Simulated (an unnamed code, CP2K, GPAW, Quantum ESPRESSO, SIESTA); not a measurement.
## AuZn (Cm, 2 atoms in the cell) computed with different codes at matched settings

Self-consistent single point.

```
AuZn
1.0
    3.15000     0.00000     0.00000
    0.00000     3.15000     0.00000
    0.00000     0.00000     3.15000
Zn Au
1 1
Direct
  0.50351   0.50362   0.50110
  0.99649   0.99638   0.99890
```

All programs got the same cell, k-point mesh and kind of occupations (in the unnamed code's words: kpoints.mp_grid.grid = 6 6 6; scf.occupations.method = fermi_dirac; scf.occupations.width = 0.01 Ry); potentials, basis and cutoffs are each program's usual ones.

```
code                                                                                                                                model  pressure (GPa)  largest force (eV/Å)  k-points       cutoff
----------------  -----------------------------------------------------------------------------------------------------------------------  --------------  --------------------  --------  -----------
SIESTA            GGA PBE, numerical atomic orbitals TZP, PseudoDojo PBE standard norm-conserving potentials (rewritten from UPF to PSML)            2.56                 0.161       132  grid 400 Ry
CP2K                                                              PBE, GPW, DZVP-MOLOPT-PBE-GTH basis, GTH-PBE potentials (POTENTIAL_UZH)            4.64                     –       112  grid 600 Ry
GPAW                                                                                         PBE, GPAW PAW datasets PBE (gpaw-data 1.0.1)            5.04                 0.122        68       850 eV
unnamed                                                                                                            PBE, default PAW files            4.58                 0.119       112      default
Quantum ESPRESSO                                                                           PBE, GBRV 1.5 ultrasoft (PBE) pseudopotentials            4.08                 0.120       112        50 Ry
```

Size of the force on each atom (eV/Å): Sizes of forces hide their directions.

```
code                Zn1    Au2
----------------  -----  -----
SIESTA            0.161  0.149
GPAW              0.122  0.122
unnamed           0.119  0.119
Quantum ESPRESSO  0.120  0.120
```

A dash marks a value that a program does not give, or that is left out as unsure.

The spread over the programs that give each value: pressure within 2.48 GPa; largest force within 0.042 eV/Å.

The starting cell has typed, rounded lattice constants, without a prior relaxation at this level. Its atoms were displaced at random from the sites of space group no. 221. On the unnamed code's run: Spin-orbit coupling is off. In the base run, with a pressure of about 5 GPa the cell is away from its equilibrium volume at this level. Without a gap this mesh is coarse (it stands for a supercell whose shortest vector is 19 Å).

**Question.** Why do the programs differ, and what cannot be compared?

**Answer.** Differences of this kind can come from the potentials, where these differ, and from what each basis and cutoff leave unconverged. The valence holds different numbers of electrons (SIESTA 39, CP2K 31, GPAW 23, the unnamed code 31, Quantum ESPRESSO 31). The zero of total energies and Fermi levels follows the potentials and each program's conventions, so they are not compared here. SIESTA and CP2K use small atom-centred bases, whose incompleteness enters pressures, forces and empty levels differently from a plane-wave cutoff. The unnamed code's pressure is given at a fixed set of plane waves, as the other plane-wave codes print theirs; with its correction for the finite basis it is 4.68 GPa. The smearing widths agree to well under one per cent, so they do not explain the differences. The programs reduce the same mesh by symmetry to different extents, which changes the work and not the result. In the pressure, SIESTA (by 2.02) lies more than 1 GPa from the median of the plane-wave programs.

The shared mesh is coarse (it stands for a supercell whose shortest vector is 19 Å), so the values are not converged in it.

Left out of this page: ABINIT and FLEUR (with a known weakness of the program); Elk (not drawn, or without a comparable value).

Keys are those of the unnamed code.
